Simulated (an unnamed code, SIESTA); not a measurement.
A SIESTA input for a self-consistent single point of RbMg6Cu (Amm2, 8 atoms in the cell) (DFT, GGA PBEsol, numerical atomic orbitals DZP, PseudoDojo PBEsol standard norm-conserving potentials (rewritten from UPF to PSML)):

```
# files in the folder: Rb.psml Mg.psml Cu.psml (PseudoDojo PBEsol standard)
SystemName  RbMg6Cu
SystemLabel siesta

NumberOfAtoms                8
NumberOfSpecies              3
%block ChemicalSpeciesLabel
  1 37 Rb
  2 12 Mg
  3 29 Cu
%endblock ChemicalSpeciesLabel
LatticeConstant              5.262950 Ang
%block LatticeVectors
     1.000000000    0.000000000    0.000000000
     0.000000000    0.619975489    1.115394408
     0.000000000   -0.619975489    1.115394408
%endblock LatticeVectors
AtomicCoordinatesFormat      Ang
%block AtomicCoordinatesAndAtomicSpecies
     2.631475000   -0.000000000    7.835747127  1
     2.631475000    1.661468680    4.905663055  2
     2.631475000   -1.661468680    4.905663055  2
     0.000000000    1.791527874    6.829114085  2
     0.000000000   -1.791527874    6.829114085  2
     0.000000000    0.000000000    3.832813424  2
     0.000000000   -0.000000000    9.934366865  2
     2.631475000   -0.000000000    1.889520898  3
%endblock AtomicCoordinatesAndAtomicSpecies

XC.functional                GGA
XC.authors                   PBEsol
PAO.BasisSize                DZP
PAO.EnergyShift              0.01 Ry
MeshCutoff                   350 Ry
%block kgrid.MonkhorstPack
    4   0   0  0.0
    0   3   0  0.0
    0   0   3  0.0
%endblock kgrid.MonkhorstPack
OccupationFunction           FD
ElectronicTemperature        100.0 meV

MaxSCFIterations             150
SCF.Mixer.Method             Broyden
SCF.Mixer.Weight             0.25
SCF.Mixer.History            6
SCF.DM.Tolerance             1.0E-05
Diag.ParallelOverK           true
WriteForces                  true
Charge.Mulliken              end
```

### Question
Translate this input to the unnamed code.

### Answer
One input that does it (others would too):

Unnamed-code input:
```yaml
crystal:
  lattice:
    - [5.262950, 0.000000, 0.000000]
    - [0.000000, 3.262900, 5.870265]
    - [0.000000, -3.262900, 5.870265]
  atoms:
    - { symbol: Rb, position: [0.500000, 0.667410, 0.667410] }
    - { symbol: Mg, position: [0.500000, 0.672440, 0.163240] }
    - { symbol: Mg, position: [0.500000, 0.163240, 0.672440] }
    - { symbol: Mg, position: [0.000000, 0.856200, 0.307140] }
    - { symbol: Mg, position: [0.000000, 0.307140, 0.856200] }
    - { symbol: Mg, position: [0.000000, 0.326460, 0.326460] }
    - { symbol: Mg, position: [0.000000, 0.846160, 0.846160] }
    - { symbol: Cu, position: [0.500000, 0.160940, 0.160940] }
kpoints:
  mp_grid:
    grid: [4, 3, 3]
hamiltonian:
  xc: pbesol
  pseudopotentials:
    paw: { folder: ./paw }
    kind: paw
scf:
  occupations:
    method: fermi_dirac
    width: 0.1
output:
  forces: true
  eigenvalues: true
  stress: true
```

Basis, cutoffs, solver keys and any potentials are the target program's own. This input uses DFT, PBEsol, plane waves, PAW files made with PBE.

The starting cell comes from a database of computed structures (which also holds hypothetical and non-ambient phases and stackings), without a prior relaxation at this level.
